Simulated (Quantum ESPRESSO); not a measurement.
# A short convergence ladder for AlSb (R3m, 2 atoms in the cell)

```
CELL_PARAMETERS angstrom
      2.16431    -1.24956     3.53430
      0.00000     2.49912     3.53430
     -2.16431    -1.24956     3.53430
ATOMIC_POSITIONS crystal
  Al 0.00472 0.00472 0.00472
  Sb 0.25000 0.25000 0.25000
```

Base method: PBE, PSlibrary PAW (PBE) pseudopotentials (plane waves; Quantum ESPRESSO).

Base settings: ecutwfc = 35 Ry; ecutrho = 210 Ry; occupations = smearing; smearing = fermi-dirac; degauss = 0.000734986 Ry; potentials = {Al: Al.pbe-n-kjpaw_psl.1.0.0.UPF, Sb: Sb.pbe-n-kjpaw_psl.1.0.0.UPF}; K_POINTS = automatic 7 7 7 0 0 0; conv_thr = 1e-10 Ry.

**The width of Fermi-Dirac smearing**

The mesh stays at the base's, so the ladder's end is converged at best in this setting alone.

Only quantities that move along the ladder and can be compared are tabulated.

| degauss | free energy less the last step's (meV/atom) | pressure (GPa) | largest difference of a force vector from the last step's (eV/Å) |
|---|---|---|---|
| 0.073499 Ry | -483.20 | 6.03 | 0.100 |
| 0.036749 Ry | -51.33 | 3.35 | 0.040 |
| 0.0147 Ry | -0.98 | 2.97 | 0.005 |
| 0.0073499 Ry | -0.01 | 2.97 | 0.000 |
| 0.00147 Ry | 0.00 | 2.97 | 0.000 |

Widest degauss that holds the free energy within 5 meV/atom of the last step, with all finer ones: 0.0147 Ry; the step before is off by 51 meV/atom.

Widest degauss that holds the pressure within 1 GPa of the last step, with all finer ones: 0.036749 Ry; the step before is off by 3.1 GPa.

Widest degauss that holds the forces within 0.01 eV/Å of the last step, with all finer ones: 0.0147 Ry; the step before is off by 0.040 eV/Å.

On the base run: the starting cell has typed, rounded lattice constants, without a prior relaxation at this level. Its lattice was rescaled by up to half a per cent. One atom was moved a little off its site on purpose.
